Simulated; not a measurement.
System: ZrO2 (Pnma, No. 62, 12 atoms in the cell; start mp-755089; a measured phase of this formula has another space group). Method: r²SCAN+rVV10 (plane waves, PAW).

Settings: plane-wave cutoff 560 eV, 6×10×6 k mesh (along the axes of the cell as run), Fermi–Dirac smearing 0.01 eV, scalar-relativistic PAW data made under PBE.

Cell (relaxed at this level):

```cif
data_O8Zr4
_chemical_formula_sum 'Zr4 O8'
_space_group_name_H-M_alt 'Pnma'
_space_group_IT_number 62
_space_group_name_Hall '-P 2ac 2n'
_cell_length_a 7.65337
_cell_length_b 3.43522
_cell_length_c 5.40044
_cell_angle_alpha 90.000
_cell_angle_beta 90.000
_cell_angle_gamma 90.000
loop_
_space_group_symop_operation_xyz
  'x, y, z'
  '-x, -y, -z'
  '-x+1/2, -y, z+1/2'
  'x+1/2, y, -z+1/2'
  'x+1/2, -y+1/2, -z+1/2'
  '-x+1/2, y+1/2, z+1/2'
  '-x, y+1/2, -z'
  'x, -y+1/2, z'
loop_
_atom_site_label
_atom_site_type_symbol
_atom_site_symmetry_multiplicity
_atom_site_Wyckoff_symbol
_atom_site_fract_x
_atom_site_fract_y
_atom_site_fract_z
_atom_site_occupancy
Zr1 Zr 4 c 0.33103 0.25000 0.35354 1
O1 O 4 c 0.11042 0.25000 0.10669 1
O2 O 4 c 0.14180 0.25000 0.62696 1
```

Task: Give the computed band gap, smallest direct gap on the k points sampled and Γ–Γ gap.

Result: 
* **band gap**: 4.69 eV
* **smallest direct gap on the k points sampled**: 4.79 eV
* **Γ–Γ gap**: 4.95 eV

Spin–orbit coupling is not included.

Cost on a shared machine: very roughly 2.8 core-minutes.

A start named mp-… is a Materials Project structure, which need not be a measured phase.
